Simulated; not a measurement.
## C under a change: uniaxial strain ε_zz = −1.50 %

Take C in the diamond structure (space group Fd-3m, No. 227; a = 3.5603 Å) as the base. Axes: x, y, z lie along the cube axes.

Modification: uniaxial strain ε_zz = −1.50 %, all other strain components held at zero, atoms relaxed at fixed cell.

Calculations: r2SCAN, no spin-orbit coupling. Settings: 16×16×16 k-points, 0.05 eV Fermi–Dirac smearing.

```tsv
quantity	base	changed	shift
volume per atom	5.64 Å³	5.56 Å³	-0.08 Å³
energy relative to the base (free energy F)	0 meV/atom	+4.5 meV/atom	+4.5 meV/atom
pressure (mean of the normal stresses, compression positive)	0.01 GPa	7.02 GPa	+7.01 GPa
band gap	4.36 eV	3.99 eV	-0.376 eV
gap character	–	indirect, Γ → k = (3/8, 3/8, 0) in the run's primitive reciprocal basis	–
electron mass	1.8 mₑ along k, 0.28 mₑ across (off the special points)	1.5 mₑ along k, 0.28 mₑ across (off the special points)	–
valence-band top at Γ (three highest levels, from the VBM)	0.00, 0.00, 0.00 eV	0.00, -0.24, -0.24 eV	–
valley order (the lowest conduction-band minima on the path, energy above the VBM, named in the base's zone)	a point along ⟨100⟩, about 1.3 Å⁻¹ from Γ 4.36 eV	a point along [001], about 1.3 Å⁻¹ from Γ 3.99 eV; a point along [100], about 1.3 Å⁻¹ from Γ 4.37 eV	–
stress (xx, yy, zz, yz, xz, xy; compression positive)	–	(2.02, 2.02, 17.02, 0.00, 0.00, 0.00) GPa	–
```

Effective masses come from finite differences of ±0.01 Å⁻¹. Along k means along the line from Γ to the band edge. Each band edge is the lowest sampled k-point, not a refined minimum, and the two cells' points lie at different fractions of the way to the zone boundary, so the drop of the mass along k from 1.8 to 1.5 mₑ can't be put down to the strain. Whether these cells are dynamically stable was not tested. Labels are those of the standard path for the cell's own space group.
